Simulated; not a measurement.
**A computed series for SnS: carrier doping**

The reference is SnS (space group Pnma, No. 62; a = 10.912 Å, b = 3.953 Å, c = 4.112 Å).

Carriers are added at fixed cell with a uniform background; the Fermi–Dirac width is that of 300 K.

Level of theory: Kohn–Sham DFT with the PBEsol-D3(BJ) functional, run with PAW and 420 eV plane waves, no SOC.

```tsv
change	largest internal atomic displacement	gap between the host's bands
undoped	–	0.30 eV
electrons 5.0×10^21 cm⁻³	0.064 Å	0.12 eV
electrons 7.0×10^21 cm⁻³	0.084 Å	zero
electrons 1.0×10^22 cm⁻³	0.109 Å	zero
holes 5.0×10^21 cm⁻³	0.036 Å	0.46 eV
holes 7.0×10^21 cm⁻³	0.955 Å	zero
holes 1.0×10^22 cm⁻³	0.955 Å	zero
```

Carriers are added with a uniform compensating background; total energy and stress of such cells depend on the potential's zero and are not compared; many-body gap narrowing is missing at this level. At the two highest hole densities the atoms leave the Pnma structure and relax into another one, of space group Immm (No. 71), so these rows don't show doped Pnma SnS. Whether these cells are dynamically stable was not tested. The final runs are not spin-polarised. Gaps under 0.05 eV, about twice the width of the smearing, are given as zero.
